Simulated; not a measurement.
## FeCo in the CsCl type structure (space group Pm-3m, No. 221; ferromagnetic)

```
FeCo
1.0
    2.83869     0.00000     0.00000
    0.00000     2.83869     0.00000
    0.00000     0.00000     2.83869
Fe Co
1 1
Direct
  0.00000   0.00000   0.00000
  0.50000   0.50000   0.50000
```

Calculations: DFT with r2SCAN, PAW potentials and a 500 eV plane-wave cutoff, scalar-relativistic without spin-orbit coupling. Γ-centred 16×16×16 mesh, Fermi–Dirac width 0.05 eV.

| Quantity | Result |
|---|---|
| Volume per atom | 11.44 Å³ |
| Density | 8.33 g/cm³ |
| Band gap | zero |
| Magnetic state | ferromagnetic |
| Total energy | -4808.943 eV/atom (σ→0; compares only within this code and set-up) |

The magnetic state is the one reached from the starting moments; the real material's order can differ, and small cells can't hold many antiferromagnetic ones. Whether these cells are dynamically stable was not tested.
